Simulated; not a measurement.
A structure of (PbSe)6/(SnTe)6 rock salt (001) superlattice on PbSe off equilibrium:

```xyz
24
Lattice="4.3973 0.0000 0.0000 0.0000 4.3973 0.0000 0.0000 0.0000 38.3082" Properties=species:S:1:pos:R:3 pbc="T T T"
Pb     0.0000     0.0000     0.0000
Se     2.1987     2.1987     0.0000
Pb     2.1987     2.1987     3.1073
Se     0.0000     0.0000     3.1073
Pb     0.0000     0.0000     6.2146
Se     2.1987     2.1987     6.2146
Pb     2.1987     2.1987     9.3219
Se     0.0000     0.0000     9.3219
Pb     0.0000     0.0000    12.4291
Se     2.1987     2.1987    12.4291
Pb     2.1987     2.1987    15.5364
Se     0.0000     0.0000    15.5364
Sn     0.0000     0.0000    18.7288
Te     2.1987     2.1987    18.7288
Sn     2.1987     2.1987    22.0062
Te     0.0000     0.0000    22.0062
Sn     0.0000     0.0000    25.2836
Te     2.1987     2.1987    25.2836
Sn     2.1987     2.1987    28.5610
Te     0.0000     0.0000    28.5610
Sn     0.0000     0.0000    31.8384
Te     2.1987     2.1987    31.8384
Sn     2.1987     2.1987    35.1158
Te     0.0000     0.0000    35.1158
```

Computed with PBE (plane waves to 420 eV, PAW). Scalar-relativistic, without spin–orbit coupling. Its k-point mesh 7×7×1, Fermi–Dirac width 0.01 eV.

Task: What forces act on the atoms (eV/Å, in the order given), and what is the pressure?

Result: 
```csv
atom,Fx,Fy,Fz
Pb1,0.000,0.000,0.229
Se2,0.000,0.000,-0.262
Pb3,0.000,0.000,-0.017
Se4,0.000,0.000,0.005
Pb5,0.000,0.000,-0.007
Se6,0.000,0.000,0.000
Pb7,0.000,0.000,0.007
Se8,0.000,0.000,0.000
Pb9,0.000,0.000,0.017
Se10,0.000,0.000,-0.005
Pb11,0.000,0.000,-0.229
Se12,0.000,0.000,0.262
Sn13,0.000,0.000,-0.120
Te14,0.000,0.000,0.317
Sn15,0.000,0.000,0.016
Te16,0.000,0.000,-0.009
Sn17,0.000,0.000,-0.003
Te18,0.000,0.000,0.010
Sn19,0.000,0.000,0.003
Te20,0.000,0.000,-0.010
Sn21,0.000,0.000,-0.016
Te22,0.000,0.000,0.009
Sn23,0.000,0.000,0.120
Te24,0.000,0.000,-0.317
```

Pressure: 1.08 GPa.
